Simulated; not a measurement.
Results of r²SCAN (plane waves, PAW) for SiF4 (I-43m, No. 217).

Settings: plane-wave cutoff 560 eV, 10×10×10 k mesh, Fermi–Dirac smearing 0.01 eV, scalar-relativistic PAW data made under PBE.

Computed at the level's own relaxed cell.

```
CELL_PARAMETERS angstrom
     -2.68372     2.68372     2.68372
      2.68372    -2.68372     2.68372
      2.68372     2.68372    -2.68372
ATOMIC_POSITIONS crystal
  Si 0.00000 0.00000 0.00000
  F  0.66411 0.66411 0.66411
  F  0.00000 0.00000 0.33589
  F  0.00000 0.33589 0.00000
  F  0.33589 0.00000 0.00000
```

Question: List the 17 lowest band energies at Γ above −25 eV (eV, relative to the valence band maximum), grouping those that round alike.

Answer: At Γ: -22.65, -21.54 (×3), -4.67, -3.40 (×3), -1.11 (×2), -0.86 (×3), -0.64 (×3), 8.90.

Note: the relaxation could not lower the start's symmetry, so the cell can be a saddle point above a distorted one.

The program is a code for electronic structure.
